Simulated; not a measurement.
## CaTiO3: pressure 7.5 GPa

The reference is tetragonal CaTiO₃ (space group I4/mcm, No. 140; a = 5.3389 Å, c = 7.7551 Å). This is a high-temperature phase, not the orthorhombic (Pnma) ground state; both cells here are static and keep the tetragonal symmetry.

The change: a hydrostatic pressure of 7.5 GPa.

Calculations: PBEsol (plane waves to 420 eV, PAW, no SOC). k-mesh 9×9×9 (Γ-centred); smearing 0.05 eV (Fermi–Dirac).

```tsv
quantity	base	changed	shift
volume per atom	11.05 Å³	10.64 Å³	-0.41 Å³
density	4.08 g/cm³	4.24 g/cm³	+0.16 g/cm³
lattice parameter a	5.339 Å	5.260 Å	-0.079 Å
c/a ratio	1.453	1.462	+0.009
shortest interatomic distance	1.939 Å	1.920 Å	-0.019 Å
enthalpy H = E + PV relative to the base's energy	–	+0.51 eV/atom	–
band gap (an upper bound: an edge found on the path is not a true extremum; the base alone)	2.38 eV	2.44 eV	+0.06 eV
```

Final structure:

```xyz
10
Lattice="-2.6301 2.6301 3.8452 2.6301 -2.6301 3.8452 2.6301 2.6301 -3.8452" Properties=species:S:1:pos:R:3 pbc="T T T"
Ca     2.6301     0.0000     1.9226
Ca     0.0000     2.6301     1.9226
Ti     0.0000     0.0000     3.8452
Ti     0.0000     0.0000     0.0000
O     -0.9786     1.6515     3.8452
O      3.6087     0.9786     0.0000
O      0.9786     1.6515     0.0000
O      1.6515     0.9786     3.8452
O      0.0000     0.0000     5.7677
O      0.0000     0.0000     1.9226
```

Cost of the whole job for the changed cell (relaxation, final SCF and bands): very roughly 7 core-minutes.

Load acts through the strain it causes; cell and atoms are relaxed under it. No phonon test of stability was made. Competing high-pressure phases were not computed. The final runs are not spin-polarised.

The program is a code for electronic structure.
